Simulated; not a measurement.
## Gd: pressure series

Base system: Gd in the hcp (Mg type) structure (space group P6_3/mmc, No. 194; a = 3.5654 Å, c = 5.6942 Å; ferromagnetic).

Cell and atoms are relaxed at each pressure.

The values are results of PBEsol (PAW; 420 eV plane waves; scalar-relativistic without spin-orbit coupling), earlier PAW set, not measurements.

Notes on the quantities. enthalpy: H = E + PV relative to the base's energy.

```tsv
variant	enthalpy	lattice parameter a	largest site moment
base	–	356.5 pm	7.33 μB
pressure −2 GPa	-0.40 eV/atom	363.9 pm	7.36 μB
pressure −1 GPa	-0.20 eV/atom	360.1 pm	7.35 μB
pressure 60 GPa	+7.88 eV/atom	280.7 pm	6.76 μB
```

The magnetic state is the one reached from the starting moments; the real material's order can differ, and small cells can't hold many antiferromagnetic ones. The state of the 4f shell was not checked for lower solutions. Load acts through the strain it causes; cell and atoms are relaxed under it. No phonon test of stability was made. Competing high-pressure phases were not computed.
